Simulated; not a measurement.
The reference is LiNbO₃ (space group R-3c, No. 167; a = 5.223 Å, c = 13.795 Å (hexagonal axes)).

(Cell as relaxed with PBE.)

Levels (PAW): PBE (420 eV, no spin-orbit coupling); r2SCAN (500 eV, no spin-orbit coupling).

Each level relaxes its own structure.

```csv
base,PBE,r2SCAN
volume per atom,10.86 Å³,10.62 Å³
lattice parameter a,5.223 Å,5.185 Å
band gap,2.50 eV,2.97 eV
```

Now apply this change: every lattice vector is shortened by 0.64 %; the atoms relax in the strained cell.

```csv
quantity,PBE,r2SCAN
smallest direct gap,2.66 eV,(withheld)
shift of the gap caused by the change,+0.06 eV,(withheld)
"valley order (the lowest conduction-band minima on the path, energy above the VBM, named in the base's zone)","F (1/2, 0, 1/2) 2.57 eV; Γ 2.62 eV",(withheld)
```

Task: Given the PBE results, estimate those of r2SCAN.

Result: 
- smallest direct gap, r2SCAN: 3.13 eV
- shift of the gap caused by the change, r2SCAN: +0.07 eV
- valley order (the lowest conduction-band minima on the path, energy above the VBM, named in the base's zone), r2SCAN: F (1/2, 0, 1/2) 3.04 eV; Γ 3.10 eV

PBE's smallest direct gap lies 0.47 eV below r2SCAN's; both order the valleys alike. Neither level is exact; r2SCAN is the comparison here, not a measurement.

No phonon test of stability was made.
